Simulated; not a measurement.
Starting structure for F on the 1x1 (0001) surface of hcp Zr, one in a 2x2 cell, started at the site 'bridge Zr-Zr (span 3.2 Å)'.

```xyz
17
Lattice="6.4650 0.0000 0.0000 -3.2325 5.5988 0.0000 0.0000 0.0000 27.0000" Properties=species:S:1:pos:R:3 pbc="T T T"
Zr     1.6162     0.9331     9.7249
Zr     0.0000     3.7326     9.7249
Zr     4.8487     0.9331     9.7249
Zr     3.2325     3.7326     9.7249
Zr     0.0000     1.8663    12.1570
Zr    -1.6162     4.6657    12.1570
Zr     3.2325     1.8663    12.1570
Zr     1.6162     4.6657    12.1570
Zr     1.6162     0.9331    14.8430
Zr     0.0000     3.7326    14.8430
Zr     4.8487     0.9331    14.8430
Zr     3.2325     3.7326    14.8430
Zr     0.0000     1.8663    17.2751
Zr    -1.6162     4.6657    17.2751
Zr     3.2325     1.8663    17.2751
Zr     1.6162     4.6657    17.2751
F      0.8081     0.4666    19.0351
```

Level of theory: PBE (plane waves to 420 eV, PAW).

Set-up: 17 atoms, 7.6 Å thick at the start under the adsorbate (thin: gaps and levels are the slab's own); mesh 5x5x1; 0.1 eV smearing; dipole correction on; 8 atoms held, the rest relaxed; start symmetry kept, larger cells not searched; no spin, no spin-orbit, no U, no dispersion correction. Held atoms (counted from 1): 1, 2, 3, 4, 5, 6, 7, 8.

**Question.** Which atoms move most when this structure relaxes, how far, and what energy is gained?

**Answer.** the energy falls by 0.73 eV. At the end it is bonded to 3 Zr. In PBE it is, or lies within 0.03 eV of, the lowest of the starts that converged. Moves over a fifth of the largest (Å, atoms counted from 1):

| atom | Δx | Δy | Δz |
|---|---|---|---|
| F17 | -0.81 | -0.47 | -0.48 |

Path of the relaxation:

| step | E − E_final (eV) | largest force component (eV/Å) |
|---|---|---|
| 1 | 0.731 | 1.862 |
| 2 | 0.302 | 0.466 |
| 4 | 0.250 | 0.116 |
| 5 | 0.221 | 0.216 |
| 7 | 0.101 | 0.273 |
| 8 | 0.031 | 0.161 |
| 10 | 0.001 | 0.040 |
| 11 | 0.000 | 0.007 |
